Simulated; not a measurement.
H2 on the 1x1 (111) surface of fcc Pt, one in a 2x2 cell, energies for each (27.3 Å²). Energies are against H2(g), without zero-point or thermal terms; each row is named by its start. All four runs end in weakly held, intact H2, a metastable state: on Pt(111) H2 readily dissociates into H atoms, which bind far more strongly and weren't among these starts.

Level of theory: PBE with D3(BJ) dispersion (plane waves to 420 eV, PAW).

Set-up: 18 atoms, 6.9 Å thick at the start under the adsorbate (thin: gaps and levels are the slab's own); mesh 6x6x1; 0.1 eV smearing; dipole correction on; 8 atoms held, the rest relaxed; each run with such symmetry as its start has; no spin, no spin-orbit, no U.

A negative adsorption energy means that the adsorbate is more stable on the surface than in its reference. Heights count from the host atoms within 0.3 Å of the top one.

| starting site | E_ads (eV) | height (Å) | nearest host atom (Å) | bonded to | Δ work function (eV) | lateral drift (Å) |
|---|---|---|---|---|---|---|
| top Pt | -0.09 | 2.84 | Pt 2.86 | none within bonding distance | -0.28 | 0.0 |
| hollow Pt-Pt-Pt over Pt at depth 2.3 Å | -0.08 | 3.18 | Pt 3.44 | none within bonding distance | -0.10 | 0.0 |
| hollow Pt-Pt-Pt over Pt at depth 4.6 Å | -0.08 | 3.18 | Pt 3.44 | none within bonding distance | -0.10 | 0.0 |
| bridge Pt-Pt (span 2.8 Å) | -0.08 | 3.16 | Pt 3.42 | none within bonding distance | -0.11 | 0.0 |
